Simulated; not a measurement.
(GaSb)4/(InAs)5 zinc blende (111) superlattice on GaSb

A (111) superlattice of 4 double layers of GaSb and 5 of InAs (both in the zinc blende type), in-plane lattice that of GaSb; the cell holds Ga4Sb4In5As5.

Methods: PBE (plane waves to 420 eV, PAW); r2SCAN (plane waves to 500 eV, PAW). Geometries and values that name no level are of the first. No spin–orbit coupling; with elements this heavy it can move edges by tenths of an eV. Its k-point mesh 9×9×1, Fermi–Dirac width 0.01 eV.

period: 32.22 Å
in-plane lattice vector: 4.395 Å
strain of bulk InAs held on this lattice, in plane and along the normal: +0.46 %, then -0.29 %
PBE gap of the superlattice over the mesh and listed points off it: under 0.05 eV
slope of the mean potential energy in GaSb: -0.9 MV/cm × e
slope of the mean potential energy in InAs: +1.2 MV/cm × e
r2SCAN gap of the superlattice over the mesh and listed points off it: under 0.05 eV

```
CELL_PARAMETERS angstrom
      4.39486     0.00000     0.00000
     -2.19743     3.80606     0.00000
      0.00000     0.00000    32.22249
ATOMIC_POSITIONS crystal
  Ga 0.00000 0.00000 0.99687
  Sb 0.00000 0.00000 0.08079
  Ga 0.33333 0.66667 0.10832
  Sb 0.33333 0.66667 0.19192
  Ga 0.66667 0.33333 0.21968
  Sb 0.66667 0.33333 0.30325
  Ga 0.00000 0.00000 0.33107
  Sb 0.00000 0.00000 0.41419
  In 0.33333 0.66667 0.44985
  As 0.33333 0.66667 0.53241
  In 0.66667 0.33333 0.56000
  As 0.66667 0.33333 0.64300
  In 0.00000 0.00000 0.67056
  As 0.00000 0.00000 0.75356
  In 0.33333 0.66667 0.78104
  As 0.33333 0.66667 0.86407
  In 0.66667 0.33333 0.89154
  As 0.66667 0.33333 0.97503
```
